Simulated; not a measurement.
O interstitial in HfSiO4 (I4_1/amd) (start: void with 4O nearest, no. 1; 96-site cell, 2×2×2 shifted sampling). Calculation: PBE, PAW (plane waves to 420 eV). Total energies of the localised charge states, counted from that of charge 0, and their image corrections (point charge with alignment); the host's valence-band maximum lies at 9.628 eV on the cells' energy zero and its gap is 5.31 eV.

| charge | moment (μB) | E − E(first) (eV) | correction (eV) |
|---|---|---|---|
| 0 | 0.0 | 0.000 | 0.000 |
| −1 | 1.0 | 11.682 | 0.036 |
| −2 | not spin-polarised | 22.942 | 0.301 |

Problem. Derive the transition levels above the valence-band maximum and say which of them are thermodynamic.

Solution. A level is the Fermi energy at which two charges have equal formation energy: ε(q/q′) = [E(q′) + corr(q′) − E(q) − corr(q)] / (q − q′) − E_VBM.
ε(0/−1) = [(11.682 + 0.036) − (0.000 + 0.000)] / 1 − 9.628 = 2.09 eV
ε(−1/−2) = [(22.942 + 0.301) − (11.682 + 0.036)] / 1 − 9.628 = 1.90 eV
Charge −1 lies above the lower envelope where its neighbours cross, so the level that counts is ε(0/−2) = [(22.942 + 0.301) − (0.000 + 0.000)] / 2 − 9.628 = 1.99 eV.
Thermodynamic levels at least 0.1 eV inside the gap: (0/−2) at 1.99 eV. They hold to tenths of an eV in this cell. Charges with a result: 0, −1, −2. Others weren't obtained, and one of them could lie lower, also by skipping a charge. The geometries come from one start. Flagged in the runs: a host whose relaxation on this sampling wasn't shown to rest, a strain field that reaches the edge of the cell.
